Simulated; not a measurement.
The reference is a 16-atom supercell of ZnSiP2 in the chalcopyrite structure (space group I-42d, No. 122; a = 5.419 Å, c = 10.539 Å) at its relaxed geometry.

(Cell as relaxed with PBE.)

Levels (PAW): PBE (420 eV, scalar-relativistic without spin-orbit coupling); r2SCAN (500 eV, scalar-relativistic without spin-orbit coupling).

Each level relaxes its own structure.

One thing is altered: a neutral Sn on a Si site, atoms relaxed at fixed cell, starting from a slightly rattled geometry.

| quantity | PBE | r2SCAN |
|---|---|---|
| pressure | 4.1 GPa | 4.4 GPa |
| largest displacement of a host atom from its site in the perfect cell | 0.22 Å | 0.21 Å |

PBE's pressure lies 0.3 GPa below r2SCAN's. Neither level is exact; r2SCAN is the comparison here, not a measurement.

The cell is small, so the values are those of an ordered compound at a high defect concentration; dilute-limit values will differ. Sn has as many valence electrons as Si, so no magnetic moment is expected.
